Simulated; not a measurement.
CO on the (0001) surface of alpha quartz (every outer O closed by H; a constructed slab, bottom: O), one in a cell of 22 Å², energies for each. Energies are against CO(g), without zero-point or thermal terms; each row is named by its start (#2, #3: further inequivalent places of a kind).

Host crystal: alpha quartz, with a band gap (PBE, scalar-relativistic without spin-orbit coupling).

Level of theory: PBE with D3(BJ) dispersion (plane waves to 420 eV, PAW).

Set-up: 23 atoms, 9.4 Å thick at the start with caps and adatoms under the adsorbate (thin: gaps and levels are the slab's own); mesh 5x5x1; 0.01 eV smearing; dipole correction on; 10 atoms held, the rest relaxed; each run with such symmetry as its start has; no spin, no spin-orbit, no U.

A negative adsorption energy means that the adsorbate is more stable on the surface than in its reference. Starts that drift may end in the same place. Heights count from the host atoms within 0.3 Å of the top one.

```
starting site  E_ads (eV)  height (Å)  nearest host atom (Å)                     bonded to  change of the vacuum step (eV)  lateral drift (Å)
-------------  ----------  ----------  ---------------------  ----------------------------  ------------------------------  -----------------
top H               -0.18        1.92                 H 3.10  none within bonding distance                           -0.21                2.6
top O                 [?]        2.97                 H 3.01  none within bonding distance                           -0.04                0.9
top H #2            -0.18        1.91                 H 3.09  none within bonding distance                           -0.22                2.4
```

Task: What belongs in the gaps?

Result: 
- top O, E_ads (eV): -0.11
